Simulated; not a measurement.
## MgSnO3, element substitutions

The parent structure is MgSnO₃ (space group R-3, No. 148; a = 5.279 Å, c = 14.107 Å (hexagonal axes); a cell from a computed database, its experimental status unchecked).

Each row replaces one element on all its sites; cell and atoms are relaxed.

All numbers come from PBEsol/PAW, without spin-orbit coupling.

```
variant     density  band gap
-------  ----------  --------
base     5.59 g/cm³   2.74 eV
Mg → Ca  5.16 g/cm³   3.09 eV
Sn → Pt  8.27 g/cm³   2.09 eV
O → F    4.61 g/cm³      zero
```

The mesh was chosen for an insulator and is coarse for the gapless case. Spin-orbit coupling, missing from the scalar runs, can matter with Pt. Stability against distortions was not tested. As relaxed here, MgPtO3 and MgSnF3 are hypothetical phases, not in the database extracts checked. All final runs are without spin polarisation. MgSnF3 changed shape or symmetry markedly on relaxing and may have left the parent's structure type. The zero or small gap of MgSnF3 can change with the level of theory.
